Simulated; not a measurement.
## By hand: formation energy of MgCu3H (anti-perovskite, Pm-3m) from the elements

We look at the formation energy of MgCu3H (anti-perovskite, Pm-3m) from the elements. Reaction: Mg (hcp) + 3 Cu (fcc) + 1/2 H2 (gas) → MgCu3H (anti-perovskite). The sign is products less reactants. The value is per atom of the solid.

MgCu3H (anti-perovskite, Pm-3m), 5 atoms in the cell; this is a structure built by hand that this text hasn't matched to a measured one; spin state with PBE: run without spin. Conventional cell: a = b = c = 3.8412 Å, α = β = γ = 90.00°.

The program with PAW potentials; structures come from PBE relaxations, nuclei static, no net charge. The program runs with its PAW set soft_1. Other levels take these structures. The lattices are those relaxed with PBE, so at other levels the solids can be strained, which adds to the spread. A dispersion term (D3(BJ), or D4 for r2SCAN) was computed beside these levels and is taken off wherever the name lacks it. Space groups of crystals are read within 0.01 Å.

Total energies of the cells in eV, at zero smearing width. They compare only within one column; the weights balance every element.

```
cell                      atoms  weight           PBE           LDA
------------------------  -----  ------  ------------  ------------
MgCu3H (anti-perovskite)      5      +2  -21814.93930  -21584.08870
Mg (hcp)                      2      −1   -3847.60560   -3803.18999
Cu (fcc)                      1      −6   -6625.18400   -6555.67161
H2 (gas)                      2      −1     -31.74397     -30.95334
```

PBE: 2 × (-21814.93930) − (-3847.60560) − 6 × (-6625.18400) − (-31.74397) = 0.575 eV; dividing by 10 atoms gives 0.06 eV/atom.

LDA: 2 × (-21584.08870) − (-3803.18999) − 6 × (-6555.67161) − (-30.95334) = -0.004 eV; dividing by 10 atoms gives 0.00 eV/atom.

What follows from the PBE value: A formula unit of MgCu3H has 5 atoms, so it forms with 0.0575 × 5 = 0.288 eV, or 27.8 kJ/mol at 96.485 kJ/mol per eV.
